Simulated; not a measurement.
## TiO2 (Pbcn, No. 60; high-pressure phase): dielectric constant ε0 (ions relaxed) by level of theory

No measured value is used here.

```json
[
 {"level (code)": "LDA", "value": "59.6", "cell (Å³/atom)": "9.87"},
 {"level (code)": "PBEsol", "value": "(withheld)", "cell (Å³/atom)": "10.14"},
 {"level (code)": "r²SCAN", "value": "65.0", "cell (Å³/atom)": "10.22"}
]
```

Some entries are withheld; supply them.


- PBEsol, value: 67.7

For crystals that are not cubic the mean over three axes is given.  LDA, PBEsol, r²SCAN: the relaxation kept the start's symmetry, and the phonons at Γ show no imaginary mode, so the cell is no saddle point towards a distortion within it. Each level is taken at its own relaxed cell. Cutoffs and k meshes differ between the levels. The program's density-functional and Hartree–Fock values are scalar-relativistic unless marked +SOC, with PAW data made under PBE.
